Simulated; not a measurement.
NaCl (rock salt), cell Na32Cl32, started from the crystal [in the run: it stayed crystalline; mean temperature 779 K (target 810 K)]; MD at a mean temperature of 779 K and a mean pressure of 0.1 GPa, 3.2 ps sampled (in preparation the cell's shape was held), k-points: Γ only, no spin polarisation or spin-orbit coupling.

Prepared at the same level. On the run's last frame a denser k-mesh moved the forces by 0.001 eV/Å rms, the static pressure by -0.01 GPa and the free energy by -1 meV/atom, which is about how far such values are converged. Warnings of the run: stress scf threshold loose, symmetry auto disabled.

Question: Give the coordination of Cl (bonds up to Cl-Na 4.10 Å); first peak of g(Cl-Cl); Na-Cl-Na angle; Cl-Na-Cl angle; Kohn-Sham gap at the supercell's Γ point, along the run at the level PBE.

Answer: 
The coordination of Cl (bonds up to Cl-Na 4.10 Å) comes out as 6.01 (6-fold 96 %, 7-fold 2 %) and the first peak of g(Cl-Cl) is 4.14 Å, height 3.6. The Na-Cl-Na angle is mean 105°, spread 32°, most frequent near 88° and the Cl-Na-Cl angle is mean 105°, spread 32°, most frequent near 88°. The Kohn-Sham gap at the supercell's Γ point, along the run is mean 3.81 eV, spread 0.18, from 3.22 to 4.20 eV.
